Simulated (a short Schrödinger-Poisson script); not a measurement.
Stack: MOS inversion layer, ZrO2 on p-type In0.53Ga0.47As, at 400 K.

| layer | material | thickness (nm) | Na (cm⁻³) |
|---|---|---|---|
| 1 | ZrO2 | 5.4 | - |
| 2 | In0.53Ga0.47As | 1500 | 7.5e16 |

Constants are typed, rounded textbook-type inputs, not results; the design itself was drawn at random and stands for no fabricated device. ZrO2: permittivity 25, conduction-band edge (eV) 1.91, gap (eV) 5.7, electron mass (mₑ) 0.3. In0.53Ga0.47As: permittivity 13.9, conduction-band edge (eV) 0, gap (eV) 0.74, Nv at 300 K (cm⁻³) 7.7e18.

Channel valleys (confinement mass, in-plane density-of-states mass, number): Γ 0.041, 0.041, 1. At the gate the conduction-band edge of layer 1 lies 2.02 eV − eVg above the Fermi level of the channel; the field vanishes at the back. Gaps are held at their typed values at every temperature. Mesh 0.03 nm at interfaces.

From a short Schrödinger-Poisson script (our own, NumPy): 1D Poisson equation in equilibrium, electrons quantum, Hartree (BenDaniel-Duke, 12 states a valley, the channel's in-plane mass for all, wave functions ending at the dielectric), parabolic valleys, classical holes, full ionisation, no traps, pinning or gate leakage.

The same stack at other levels of the model or other numerical settings:

```csv
run,sheet density of all electrons at Vg = 0.85 V (cm⁻²),sheet density of all electrons at Vg = 0.25 V (cm⁻²),capacitance at Vg = 0.85 V (μF/cm²),centroid of the channel electrons at Vg = 0.85 V (nm),rough cost against the base
base,4.37e12,2.46e11,1.34,6.07,about 1
"electrons treated as classical, Boltzmann",1.20e13,7.27e11,3.58,0.96,0.05
"electrons treated as classical, Fermi-Dirac",5.50e12,4.89e11,1.55,4.31,0.4
"electrons treated as quantum, Hartree plus LDA exchange-correlation",4.52e12,2.71e11,1.36,5.96,2
mesh six times as coarse,4.37e12,2.46e11,1.34,6.07,0.2
one subband a valley,3.94e12,2.27e11,1.16,4.91,about 1
```

The classical rows ignore confinement, and Boltzmann statistics overrate the density once the band edge passes the Fermi level.

Above a few 1e12 electrons/cm² a light Γ valley is non-parabolic and upper valleys begin to fill, which the model leaves out.
